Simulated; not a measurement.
The starting structures come from a database of crystals and need not be the phases stable at ambient conditions.

Inside the gap of an insulator the Bloch states are evanescent, with a wavenumber k + iκ along the transport direction.

Consider the following.

```yaml
crystal:
  lattice:
    - [4.44022, 0.00000, 0.00000]
    - [0.00000, 4.44022, 0.00000]
    - [2.22011, -2.22011, 3.13971]
  atoms:
    - { symbol: Sr, position: [0.00000, 0.00000, 0.00000] }
    - { symbol: Se, position: [0.50000, 0.50000, 0.00000] }
```

The cell is taken as given.

Transport runs along the normal of the first two printed cell vectors, the (001) plane of the conventional cell.

The gap is the functional's own, uncorrected, and κ follows it; spin-orbit coupling is left out. Mid-gap means the computed energy nearest the middle.

Task: Predict the band gap and the smallest decay constant κ at mid-gap from r2SCAN run with an electronic-structure code.

Result: Gap 2.68 eV on a 10×10×10 mesh; κ = 0.197 1/Å, at the zone centre.
